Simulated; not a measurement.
Band offsets of SrHfO3 less SrTiO3 at a (001) junction, both in the cubic perovskite type (SrHfO3 held in this type, which need not be the stable form; untilted and non-polar, as the cell's symmetry holds it, where a distortion can lie lower) on the lattice of SrHfO3 strained by +1 %, plain interfaces, from a 4/4 superlattice relaxed at PBE. Every level ran on that geometry; hybrids on coarser meshes.

Values marked by level come from PBE (plane waves to 420 eV, PAW); HSE06 (plane waves to 420 eV, PAW); HSE06 with spin-orbit coupling (plane waves to 420 eV, PAW). Geometries and values that name no level are of the first. Values not marked SOC have no spin–orbit coupling; the runs are not spin-polarised; PBE gaps are too small against experiment. Its k-point mesh 6×6×1, Fermi–Dirac width 0.01 eV. HSE06 ran on meshes of its own (5×5×5, 4×4×1, 4×4×5, 4×4×4); its edges and gaps are taken over the mesh and over extra points off it, mostly where PBE has its edges.

| level | valence offset (eV) | conduction offset (eV) | alignment |
|---|---|---|---|
| PBE | -0.21 | – | – |
| HSE06 edges, PBE line-up | [?] | [?] | [?] |
| HSE06 | [?] | [?] | – |
| HSE06+SOC | [?] | [?] | [?] |

Task: Some entries are withheld; supply them.

Result: 
- HSE06 edges, PBE line-up, valence offset (eV): -0.22
- HSE06 edges, PBE line-up, conduction offset (eV): +1.99
- HSE06 edges, PBE line-up, alignment: type I
- HSE06, valence offset (eV): -0.17
- HSE06, conduction offset (eV): +2.04
- HSE06+SOC, valence offset (eV): -0.16
- HSE06+SOC, conduction offset (eV): +2.00
- HSE06+SOC, alignment: type I

Against the last row, PBE's valence offset differs by -0.05 eV (PBE less that row).
